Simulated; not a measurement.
Structure of amorphous Si24O12C12N20H8 (periodic cell):

```xyz
76
Lattice="9.7868 0.0000 0.0000 0.0000 9.7868 0.0000 0.0000 0.0000 9.7868" Properties=species:S:1:pos:R:3 pbc="T T T"
Si     8.1701     5.2102     6.5802
Si     3.4270     1.4969     8.5176
Si     5.6736     6.5972     6.7217
Si     3.0668     5.4171     7.1801
Si     4.4881     5.3885     9.4405
Si     8.1412     0.8597     9.6325
Si     6.6568     7.7623     2.4426
Si     3.1577     0.1384     6.0628
Si     7.4023     2.6504     7.8662
Si     5.3316     9.6157     7.9390
Si     8.5203     4.4225     1.0553
Si     9.3334     7.5172     1.5043
Si     1.6045     6.0290     2.5550
Si     2.6867     1.2843     3.1712
Si     4.5694     9.5357     1.2433
Si     5.8883     2.5149     1.4634
Si     6.4364     5.3817     4.0887
Si     3.8379     7.0228     4.4368
Si     0.6631     2.2955     7.3904
Si     3.6295     4.2198     3.8789
Si     7.3395     2.8103     4.7126
Si     0.0031     1.2908     4.4080
Si     0.9851     6.8773     7.2402
Si     8.0053     0.4671     6.9432
O      8.9509     9.6902     4.6430
O      8.7404     2.4174     3.9039
O      3.1428     0.4006     1.8637
O      3.3805     0.6953     4.5134
O      7.3034     6.5949     6.9007
O      2.9718     2.9086     3.1166
O      1.0762     1.0959     3.2135
O      4.2400     0.0937     9.3405
O      1.8155     1.5162     8.2931
O      5.6995     0.8106     1.7020
O      7.6889     4.2266     7.8093
O      0.7557     1.6799     5.8201
C      5.3411     7.8159     1.0833
C      1.0667     4.1556     6.9837
C      0.2266     8.1736     6.0901
C      6.9752     2.3665     9.6464
C      0.1656     5.3285     6.8311
C      4.5797     3.4995     0.3329
C      3.7753     8.2010     6.3124
C      5.9204     2.8133     3.4097
C      1.7241     4.0405     5.6740
C      9.0595     9.1138     5.9291
C      1.0581     4.3593     0.6648
C      8.6234     5.8752     2.1294
N      4.7848     5.4561     7.6690
N      3.0902     7.0108     6.0337
N      5.4201     6.4857     4.9614
N      6.9865     0.0266     8.2820
N      8.9504     1.6059     7.9954
N      3.0499     5.7982     3.4315
N      4.9335     8.1462     7.1491
N      7.4755     4.4979     5.1439
N      7.3730     6.1639     2.8412
N      1.9327     5.0008     1.1961
N      8.1536     8.5683     2.1532
N      3.0124     4.2584     5.5830
N      7.1880     3.5075     0.8120
N      1.1545     7.6138     2.1792
N      7.2197     1.8867     6.2016
N      3.7988     2.9192     9.2933
N      4.8150     6.7681     0.4964
N      0.0829     3.7429     0.2222
N      5.2971     4.1513     3.6218
N      4.2989     1.0092     7.1138
H      1.8165     8.3547     1.9362
H      8.1615     9.5104     1.7385
H      5.2522     2.0325     3.8063
H      9.4821     7.5879     0.0071
H      1.1262     3.8423     4.7723
H      0.7564     8.0171     5.1352
H      3.6950     8.2610     3.6583
H      2.9850     5.3228     9.0728
```

The numbers are results of PBE, scalar-relativistic without spin-orbit coupling (plane waves to 420 eV, PAW), not measurements.

It comes from a melt-quench run on a machine-learned potential (CHGNet), relaxed afterwards by DFT. O and N atoms were pushed apart under 1.9 Å during the dynamics, to hinder bonds among them. The hot cell started wider than the set density and was brought back towards it in steps. It is the lowest in DFT energy of 2 quenches. It is a model cell: composition and starting density were chosen by hand, and all elements were melted together. No dispersion term was used. Its density started from a set value of 2.30 and ended at 2.30 g/cm³. The quench (nominally 710 K/ps over its main leg) was far faster than any real one, so the model tends to hold more defects than a real film. One small periodic cell is one sample of the glass; other quenches scatter about these values. The volume was held where the preparation left it, at a PBE pressure of 2.0 GPa. Stress components on the final sampling reach 2.8 GPa. On a 2×2×2 Γ-centred mesh force components of up to 0.19 eV/Å stay, since the relaxation ran on the zone centre alone.

Neighbours within Si-Si 2.60 Å, Si-O 2.00 Å, Si-C 2.19 Å, Si-N 2.16 Å, Si-H 1.72 Å, O-O 1.58 Å, O-C 1.70 Å, O-N 1.64 Å, O-H 1.16 Å, C-C 1.78 Å, C-N 1.70 Å, C-H 1.32 Å, N-N 1.70 Å, N-H 1.26 Å, H-H 0.90 Å count as bonded. Two cations that share two anions don't count as bonded, nor two that share one unless they lie closer than Si-Si 2.38 Å, Si-C 2.00 Å, C-C 1.63 Å.

Task: Give the coordination numbers, mean bond lengths and angles.

Result: 
```
Quantity                                               Result
-----------------------  ------------------------------------
Mean coordination of Si  3.79 (6 with 3, 17 with 4, 1 with 5)
Mean coordination of O             2.08 (11 with 2, 1 with 3)
Mean coordination of C    3.08 (1 with 2, 9 with 3, 2 with 4)
Mean coordination of N   2.85 (4 with 2, 15 with 3, 1 with 4)
Mean coordination of H                        1.00 (8 with 1)
Mean Si-N bond           1.767 Å (spread 0.077 Å, 45 counted)
Mean Si-O bond           1.665 Å (spread 0.055 Å, 24 counted)
Mean Si-C bond           1.896 Å (spread 0.061 Å, 17 counted)
Mean C-N bond            1.363 Å (spread 0.103 Å, 10 counted)
Bond angle at Si                    mean 107.9°, spread 13.8°
Bond angle at O                     mean 130.5°, spread 14.4°
Bond angle at C                     mean 116.8°, spread 18.4°
Bond angle at N                     mean 116.5°, spread 18.0°
```

Task: List the pairs of like atoms that count as bonded by the rules above.

Result: Si4-Si23 (2.54 Å), C38-C45 (1.47 Å), C38-C41 (1.49 Å), C39-C46 (1.35 Å).
